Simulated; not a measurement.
**Ni, response to strain**

Start from Ni in the fcc (Cu type) structure (space group Fm-3m, No. 225; a = 3.521 Å; ferromagnetic; relaxed with 0.1 eV smearing). Axes: x, y, z lie along the cube axes.

Strains are applied to the cell and any free atomic positions relax; under biaxial strain the out-of-plane vector relaxes too.

Computed with Kohn–Sham DFT with the PBE functional, run with PAW and 420 eV plane waves, scalar-relativistic without spin-orbit coupling.

Candidates:
(a) biaxial strain −4.53 %, plane normal [110], relaxed out of plane
(b) biaxial strain +0.90 %, plane normal [001], relaxed out of plane
(c) tensor shear ε_xz = −2.71 %
(d) biaxial strain −1.77 %, plane normal [111], relaxed out of plane
(e) biaxial strain −4.60 %, plane normal [110], relaxed out of plane

Notes on the quantities. energy relative to the base: free energy F.

Order them by energy relative to the base, lowest first.

(b) biaxial strain +0.90 %, plane normal [001], relaxed out of plane (+1.3 meV/atom), (d) biaxial strain −1.77 %, plane normal [111], relaxed out of plane (+9.5 meV/atom), (c) tensor shear ε_xz = −2.71 % (+13 meV/atom), (a) biaxial strain −4.53 %, plane normal [110], relaxed out of plane (+56 meV/atom), (e) biaxial strain −4.60 %, plane normal [110], relaxed out of plane (+57 meV/atom)

The magnetic state is the one reached from the starting moments; the real material's order can differ, and small cells can't hold many antiferromagnetic ones. Whether these cells are dynamically stable was not tested.
